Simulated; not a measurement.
Consider this model of liquid or glassy (it is in mid-quench) silicon oxide (Si$_{24}$O$_{47}$). The frame is taken from the quench, at a set temperature of 2537 K (mean kinetic temperature of the ramp that ends there 2885 K), run with the CHGNet potential and a short-range wall. O atoms were pushed apart under 1.9 Å during the dynamics, to hinder bonds among them. The volume is set by the preparation, not predicted. It is a model cell: composition and starting density were chosen by hand, and all elements were melted together. Formal charges leave 2 electrons over. The stretch lasted under a few ps.

```
CELL_PARAMETERS angstrom
     10.24510     0.00000     0.00000
      0.00000    10.24510     0.00000
      0.00000     0.00000    10.24510
ATOMIC_POSITIONS crystal
  Si 0.38701 0.82091 0.02286
  Si 0.22888 0.93783 0.46909
  Si 0.20619 0.43428 0.79483
  Si 0.35983 0.60629 0.59753
  Si 0.76886 0.94410 0.26839
  Si 0.03189 0.19053 0.09609
  Si 0.29910 0.52706 0.08215
  Si 0.93647 0.35170 0.84636
  Si 0.11443 0.88881 0.08742
  Si 0.84681 0.16700 0.64589
  Si 0.76557 0.59314 0.87309
  Si 0.80947 0.64014 0.56477
  Si 0.45924 0.33239 0.71396
  Si 0.42483 0.85480 0.71306
  Si 0.60633 0.45098 0.09658
  Si 0.27605 0.18083 0.31711
  Si 0.75852 0.58456 0.29624
  Si 0.86963 0.78196 0.09762
  Si 0.93300 0.38820 0.48637
  Si 0.92305 0.93302 0.50918
  Si 0.56208 0.13265 0.69119
  Si 0.23272 0.45484 0.35578
  Si 0.83519 0.34388 0.23563
  Si 0.45594 0.95260 0.26678
  O  0.04934 0.04208 0.03112
  O  0.61157 0.93393 0.34421
  O  0.96309 0.25328 0.55341
  O  0.92302 0.22081 0.21119
  O  0.85909 0.99353 0.38669
  O  0.26846 0.57021 0.73195
  O  0.33590 0.87901 0.34885
  O  0.92552 0.03098 0.64147
  O  0.87647 0.48457 0.88293
  O  0.84074 0.26323 0.78106
  O  0.50196 0.83845 0.13067
  O  0.92529 0.54608 0.54462
  O  0.35659 0.33922 0.35352
  O  0.61387 0.58114 0.22566
  O  0.76889 0.73359 0.97330
  O  0.30823 0.59988 0.44043
  O  0.88269 0.51028 0.21228
  O  0.28769 0.94147 0.07259
  O  0.55393 0.25375 0.83181
  O  0.82619 0.75682 0.23630
  O  0.64446 0.51068 0.96389
  O  0.40566 0.10633 0.23507
  O  0.22007 0.52006 0.21638
  O  0.30577 0.93203 0.61943
  O  0.44524 0.44227 0.09054
  O  0.02631 0.74184 0.08003
  O  0.46229 0.24842 0.58746
  O  0.79327 0.94769 0.10076
  O  0.20538 0.48753 0.95684
  O  0.17834 0.21130 0.16458
  O  0.48878 0.01882 0.70044
  O  0.05199 0.41713 0.75549
  O  0.07244 0.90740 0.47140
  O  0.69356 0.58284 0.45226
  O  0.84418 0.79500 0.53406
  O  0.22014 0.10483 0.43089
  O  0.30728 0.68736 0.06324
  O  0.08975 0.41051 0.40054
  O  0.95320 0.27150 0.97628
  O  0.42027 0.84571 0.87400
  O  0.29324 0.31279 0.77689
  O  0.69298 0.17828 0.61269
  O  0.83259 0.34057 0.39021
  O  0.69075 0.31470 0.15541
  O  0.74294 0.60001 0.71462
  O  0.45233 0.72416 0.63961
  O  0.45880 0.47566 0.65191
```

Level of theory: PBE, scalar-relativistic without spin-orbit coupling (plane waves to 420 eV, PAW). Sampling: the zone centre alone; Fermi-Dirac width 0.1 eV; no spin polarisation.

Question: What static pressure (without the ions' kinetic part) does the frame have on this sampling and cutoff?

Answer: -2.45 GPa

Question: What forces act on the atoms?

Answer: 
| atom | Fx | Fy | Fz |
|---|---|---|---|
| Si1 | -1.65 | 0.25 | 3.49 |
| Si2 | 2.37 | 1.69 | 0.20 |
| Si3 | -0.87 | 3.82 | 2.86 |
| Si4 | -0.24 | -6.05 | 0.95 |
| Si5 | -3.35 | -1.71 | -1.99 |
| Si6 | 1.21 | -1.33 | -1.05 |
| Si7 | 1.19 | -0.20 | -2.12 |
| Si8 | 4.21 | 2.31 | 1.35 |
| Si9 | 1.51 | 3.03 | 1.23 |
| Si10 | 1.95 | 3.56 | 0.93 |
| Si11 | -1.57 | -0.24 | 2.83 |
| Si12 | -4.65 | 0.97 | 1.19 |
| Si13 | -3.29 | 1.80 | 2.66 |
| Si14 | -2.49 | 5.62 | 0.64 |
| Si15 | -2.54 | 0.34 | 3.94 |
| Si16 | 3.74 | 4.59 | -6.92 |
| Si17 | -2.26 | 2.24 | -0.72 |
| Si18 | -0.16 | 2.15 | -7.57 |
| Si19 | 7.62 | 3.81 | 1.27 |
| Si20 | 1.49 | -1.53 | 3.38 |
| Si21 | 4.25 | 14.58 | -1.18 |
| Si22 | 2.79 | 0.61 | 1.57 |
| Si23 | -1.83 | 1.02 | -3.15 |
| Si24 | 1.23 | -1.49 | -1.95 |
| O25 | -0.20 | -1.17 | 0.53 |
| O26 | 0.69 | 1.06 | -2.19 |
| O27 | -1.62 | -1.77 | 2.84 |
| O28 | 1.23 | -1.33 | -0.57 |
| O29 | -1.30 | 1.80 | -2.48 |
| O30 | -1.45 | 1.49 | -2.00 |
| O31 | -1.08 | 0.77 | 2.06 |
| O32 | -1.03 | -1.70 | -0.66 |
| O33 | -1.42 | 3.65 | 1.80 |
| O34 | -3.19 | -5.04 | -5.21 |
| O35 | 0.06 | 2.38 | 1.99 |
| O36 | 2.55 | -3.90 | -0.96 |
| O37 | -4.32 | -1.44 | -0.20 |
| O38 | 1.99 | -2.56 | -1.97 |
| O39 | 1.63 | -2.03 | -1.24 |
| O40 | -0.46 | -1.70 | 2.22 |
| O41 | -2.05 | -1.63 | 1.31 |
| O42 | -2.46 | -1.81 | -1.36 |
| O43 | -0.93 | -0.91 | -4.00 |
| O44 | -2.91 | -1.94 | 7.58 |
| O45 | 2.09 | 1.93 | -3.79 |
| O46 | 0.01 | -1.08 | 1.90 |
| O47 | -0.48 | -0.09 | -0.50 |
| O48 | -1.73 | -1.97 | -1.42 |
| O49 | -1.24 | 0.54 | -0.06 |
| O50 | -0.64 | 1.46 | -1.15 |
| O51 | 1.83 | -4.45 | 0.26 |
| O52 | 0.93 | -0.95 | 3.15 |
| O53 | 0.44 | -1.37 | -0.53 |
| O54 | 0.21 | 0.25 | 2.32 |
| O55 | -4.21 | -13.57 | 1.77 |
| O56 | 1.39 | -1.35 | -0.06 |
| O57 | 1.78 | -1.10 | 0.13 |
| O58 | 3.35 | 1.64 | -0.07 |
| O59 | -0.04 | -0.83 | 0.92 |
| O60 | -1.30 | -3.40 | 3.10 |
| O61 | 1.18 | 0.04 | -0.93 |
| O62 | -2.02 | -0.35 | 1.61 |
| O63 | 2.94 | -0.97 | 3.16 |
| O64 | 0.65 | -0.36 | -3.65 |
| O65 | 3.15 | -1.53 | -0.93 |
| O66 | 1.18 | -2.15 | -0.71 |
| O67 | -4.90 | 0.01 | -1.59 |
| O68 | 0.47 | 2.69 | 0.28 |
| O69 | 0.18 | 2.05 | -0.99 |
| O70 | 1.57 | 0.70 | -0.61 |
| O71 | 0.79 | 2.17 | -0.96 |
(forces in eV/Å)
